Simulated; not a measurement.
**(GaP)11/(GaAs)3 zinc blende (110) superlattice on GaP**

A (110) superlattice of 11 layers of GaP and 3 of GaAs (both in the zinc blende type), in-plane lattice that of GaP; the cell holds Ga14P11As3.

All values below come from PBE (plane waves to 420 eV, PAW). Spin–orbit coupling is left out; PBE gaps are too small against experiment. Its k-point mesh 8×6×1, Fermi–Dirac width 0.01 eV.

The period is 27.66 Å and the in-plane lattice vector is 3.894 Å. The strain of bulk GaAs held on this lattice, in plane and along the normal comes out as -4.16 and -4.19 %, then +2.59 % and the PBE gap of the superlattice over the mesh and listed points off it is 0.98 eV.

```
CELL_PARAMETERS angstrom
      3.89389     0.00000     0.00000
      0.00000     5.50491     0.00000
      0.00000     0.00000    27.65513
ATOMIC_POSITIONS crystal
  Ga 0.00000 0.00358 0.00048
  P  0.50000 0.25021 0.99957
  Ga 0.50000 0.50229 0.06974
  P  0.00000 0.75112 0.07024
  Ga 0.00000 0.00174 0.14050
  P  0.50000 0.25167 0.14020
  Ga 0.50000 0.50153 0.21068
  P  0.00000 0.75154 0.21082
  Ga 0.00000 0.00158 0.28119
  P  0.50000 0.25159 0.28113
  Ga 0.50000 0.50154 0.35156
  P  0.00000 0.75156 0.35156
  Ga 0.00000 0.00158 0.42194
  P  0.50000 0.25159 0.42200
  Ga 0.50000 0.50153 0.49245
  P  0.00000 0.75154 0.49231
  Ga 0.00000 0.00174 0.56263
  P  0.50000 0.25167 0.56293
  Ga 0.50000 0.50229 0.63338
  P  0.00000 0.75112 0.63289
  Ga 0.00000 0.00358 0.70265
  P  0.50000 0.25021 0.70355
  Ga 0.50000 0.48694 0.77554
  As 0.00000 0.75044 0.77623
  Ga 0.00000 0.98785 0.85156
  As 0.50000 0.25060 0.85156
  Ga 0.50000 0.48694 0.92759
  As 0.00000 0.75044 0.92690
```
